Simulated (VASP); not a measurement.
CaF2: transverse stress against strain

CaF2 (fluorite, Fm-3m, 12.673 Å³/atom and stress up to 0.19 GPa in the relaxed cell, cube axes along x, y and z) under a strain ε along a cube axis (axis z), the other axes held. LDA in VASP (plane waves, PAW), 600 eV, 10×10×10 Γ-centred mesh, Gaussian smearing 0.05 eV; ions are relaxed, or left where forces stay under 0.02 eV/Å, within the symmetry of each cell. Against the start cell, which lies near the measured one, the relaxed cell differs by -6.6 % in volume; the values below rest on it. Stress is positive for a compressed cell.

Here s stands for strain and y for stress xx.

```
strain (%)  stress xx (GPa)
----------  ---------------
-3.00                     ?
-1.50                  0.76
-1.00                  0.44
-0.50                  0.12
0.00                  -0.19
0.50                  -0.48
1.00                  -0.76
1.50                  -1.04
```

Fit y against s with a straight line, and predict the withheld value at s = -3.00.

Means: s 0, y -0.164. About the means, the sum of products is -4.2000 and the sum of squares of s is 7.0000; the slope is their ratio. Least squares gives y = -0.164 - 0.6000·s. Residuals (row less fit): 0.024, 0.004, -0.016, -0.026, -0.016, 0.004, 0.024; standard error 0.022 (degrees of freedom: 5). The slope gives the elastic constant C12 = 60.0 ± 0.8 GPa (± standard error of the fit, which holds the terms cut off). At the withheld row, y = -0.164 - 0.6000 × (-3.0) = 1.636 GPa. The calculation gives 1.82 GPa, 0.184 GPa above the prediction (6.4 % of the range of y in the table). The row lies outside the fitted rows, so this is an extrapolation. From the scatter of the fitted rows alone, a prediction at this place has a standard error of 0.034 GPa, so the miss is 5.4 times that.

A polynomial of degree 2 through the 12 other runs of the series gives 1.82 there, so most of the miss is curvature that the fit leaves out. Rows are the converged runs of the series near zero and its far end, less any whose ions stayed unrelaxed beside relaxed ones; series whose fitted rows scatter by over a few per cent of the range, as at a crossing or softening among them, aren't shown in this form. Most that stay on the fit to the last digits aren't either.
